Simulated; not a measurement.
```
CELL_PARAMETERS angstrom
      4.45313     0.00000     0.00000
     -2.22656     3.85652     0.00000
      0.00000     0.00000     2.76645
ATOMIC_POSITIONS crystal
  Ti 0.00000 0.00000 0.00000
  Ti 0.33333 0.66667 0.50000
  Ti 0.66667 0.33333 0.50000
```

Calculation: PBEsol, DFPT electron-phonon coupling, linearised Boltzmann equation (plane waves, PAW, scalar-relativistic). Condition of this run: hydrostatic pressure 5 GPa (the target of the relaxation). Cell: relaxed with this functional, without spin-orbit coupling, then loaded as said.

Problem. What phonon-limited resistivity does this give at 300 K?

Solution. 45 μΩ·cm.

Problem. How long is the mean free path there?

Solution. 3.1 (x), 3.1 (y), 3.6 (z) nm, weighted by the current that each state carries. Wires not much wider than this gain resistivity from their walls.

A metal at this level (no band gap). Only scattering by harmonic phonons is included (no impurities, grain boundaries, electron-electron scattering or thermal expansion). Spin-orbit coupling is left out. Halving the electron mesh (24x24x32) moves the resistivity by up to 1 % at 300 K, the mean free path by up to 9 %. Smearing 0.20 eV; phonons on a 4x4x5 q mesh, which this run doesn't test.

Ti under load (space group P6/mmm) is not the form stable at room temperature and pressure; it is a metastable, high-pressure, high- or low-temperature or hypothetical form.
